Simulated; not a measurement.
## A constructed model of the (100) surface of alpha tin, top plane replaced by N dimers, 2x1 (bottom of the slab: dihydride, held)

Calculation: PBE (plane waves to 420 eV, PAW).

Slab: 20 atoms, 12.1 Å thick at the start with caps and adatoms (thin: gaps and levels are the slab's own); k 3x6x1, smearing 0.025 eV, dipole-corrected; 8 atoms held, the rest relaxed; held to the start's symmetry, so lower structures may exist; no spin (no spin-polarised run to compare, though such a face may carry moments), no spin-orbit, no U. The slab shows no gap on its mesh. It is one candidate, not shown to be the stable structure of the face.

| Item | Value |
|---|---|
| work function of the top face | 4.33 eV |
| energy released by relaxation | 4.97 eV |
| cost | around 18 core-minutes (rough) |
